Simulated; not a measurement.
# What tensor shear ε_xy = +1.43 % does to AlN

The parent structure is AlN in the zinc blende structure (space group F-43m, No. 216; a = 4.378 Å). Axes: x, y, z lie along the cube axes.

Now apply this change: a pure shear with ε_xy = ε_yx = 0.0143; the atoms relax in the strained cell.

Calculations: plane-wave PAW DFT at the PBEsol level (unnamed code 420 eV), no spin-orbit coupling. k-mesh 13×13×13 (Γ-centred); smearing 0.05 eV (Fermi–Dirac).

The space group goes from F-43m (No. 216) to Imm2 (No. 44) and the shortest interatomic distance shrinks by 0.008 Å to 1.888 Å. The energy increases by 4.8 meV/atom and the pressure (mean of the normal stresses, compression positive) hardly moves (-0.01 GPa against 0.04 GPa). The band gap falls by 0.15 eV (3.19 eV → 3.04 eV) and the gap character comes out as indirect, Γ → X. The smallest direct gap falls by 0.144 eV (4.06 eV → 3.91 eV) and the valence-band top at Γ (three highest levels, from the VBM) is 0.00, -0.13, -0.25 eV. The valley order (the lowest conduction-band minima on the path, energy above the VBM, named in the base's zone) becomes X along [001] 3.04 eV; X along [010] 3.06 eV; Γ 3.91 eV (base: X along ⟨100⟩ 3.19 eV; Γ 4.06 eV) and the stress (xx, yy, zz, yz, xz, xy; compression positive) amounts to (0.09, 0.09, -0.06, 0.00, 0.00, -5.12) GPa.

Cost of the whole job for the changed cell (relaxation, final SCF and bands): around 20 core-seconds (rough).

No phonon test of stability was made. This is not the structure that AlN has at room temperature and ambient pressure. k-point labels follow each cell's own Brillouin zone.
